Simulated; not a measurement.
## Several settings converged on the (111) slab of Sn (cut from a parent of space group no. 227; 4 atoms in the cell)

```
CELL_PARAMETERS angstrom
      4.60218     0.00000     0.00000
      2.30109     3.98561     0.00000
      0.00000     0.00000    20.57601
ATOMIC_POSITIONS crystal
  Sn 0.58333 0.58333 0.34020
  Sn 0.58333 0.58333 0.47717
  Sn 0.91667 0.91667 0.52283
  Sn 0.91667 0.91667 0.65980
```

Base method: PBE (plane waves, PAW).

Base settings: basis.ecutwfc = 30.9 Ry; kpoints.mp_grid.grid = 6 6 1; hamiltonian.xc = pbe; hamiltonian.pseudopotentials = {kind: paw} (the program's default PAW files); scf.occupations.method = fermi_dirac; scf.occupations.width = 0.0015 Ry.

The count of work is k-points × plane waves × bands × iterations; it is no time. 

**The vacuum**

The mesh stays at the base's, so the ladder's end is converged at best in this setting alone.

Only quantities that move along the ladder and can be compared are tabulated.

```tsv
vacuum between outermost atoms (Å)	free energy less the last step's (meV/atom)	largest difference of a force vector from the last step's (eV/Å)	count of work / last
3.0	-126.02	0.775	0.23
4.0	-49.11	0.391	0.33
5.0	-19.56	0.143	0.28
6.0	-8.05	0.058	0.34
7.0	-3.18	0.023	0.37
8.0	-1.18	0.009	0.40
10.0	-0.13	0.001	0.45
12.0	-0.01	0.000	0.51
14.0	0.00	0.000	0.56
17.0	0.00	0.000	0.64
20.0	0.00	0.000	0.73
25.0	0.00	0.000	0.86
30.0	0.00	0.000	1.0
```

Smallest vacuum between outermost atoms (Å) that holds the free energy within 0.5 meV/atom of the last step, with all finer ones: 10.0; the step before is off by 1.2 meV/atom.

Smallest vacuum between outermost atoms (Å) that holds the forces within 0.01 eV/Å of the last step, with all finer ones: 8.0, at 0.40 of the last step's count of work; the step before is off by 0.023 eV/Å.

**The plane-wave cutoff**

The mesh stays at the base's, so the ladder's end is converged at best in this setting alone.

Only quantities that move along the ladder and can be compared are tabulated.

| basis.ecutwfc | free energy less the last step's (meV/atom) | largest difference of a force vector from the last step's (eV/Å) | count of work / last |
|---|---|---|---|
| 15.4 Ry | 3377.60 | 0.236 | 0.13 |
| 18.4 Ry | 531.92 | 0.063 | 0.16 |
| 21.7 Ry | 48.97 | 0.020 | 0.21 |
| 26.1 Ry | 2.30 | 0.003 | 0.27 |
| 30.9 Ry | 0.83 | 0.001 | 0.35 |
| 37.1 Ry | 0.14 | 0.000 | 0.47 |
| 46.3 Ry | 0.03 | 0.000 | 0.65 |
| 61.7 Ry | 0.00 | 0.000 | 1.0 |

Coarsest basis.ecutwfc that holds the forces within 0.01 eV/Å of the last step, with all finer ones: 26.1 Ry, at 0.27 of the last step's count of work; the step before is off by 0.020 eV/Å.

Coarsest basis.ecutwfc that holds the free energy within 0.5 meV/atom of the last step, with all finer ones: 37.1 Ry; the step before is off by 0.83 meV/atom.

**The depth of the relaxed slab**

On the (111) slab of Sn (cut from a parent of space group no. 227; 2 atoms in the cell), and deeper slabs. These surface energies belong to the unusual cut between the closely spaced layers, which leaves each outermost atom one bond of four, and not to the usual (111) face, where each outermost atom loses only one bond.

In this ladder: relax = atoms; relax.f_tol = 0.02 eV/Å.

Surface energy = (E_slab − N e_bulk)/2A, with e_bulk from the bulk crystal on its finest mesh (165 k-points); errors per atom of slab and bulk, whose meshes differ, grow with N.

The mesh stays at the base's, so the ladder's end is converged at best in this setting alone.

Only quantities that move along the ladder and can be compared are tabulated.

| atoms | surface energy (J/m²) | relaxation steps |
|---|---|---|
| 2 | 1.216 | 2 |
| 6 | 1.178 | 4 |
| 8 | 1.172 | 6 |
| 10 | 1.165 | 5 |

State of the surface energy at the end of the ladder: still drifting one way, by 0.013 J/m² over the last two steps, so the last step is no safe reference.

On the base run: the starting cell has typed, rounded lattice constants, without a prior relaxation at this level. The slab is cut from that crystal (diamond-structure α-Sn) so that each outermost atom keeps only one of its four bonds, and its faces are unrelaxed. Its lattice was rescaled by up to half a per cent.

Keys are those of the program.
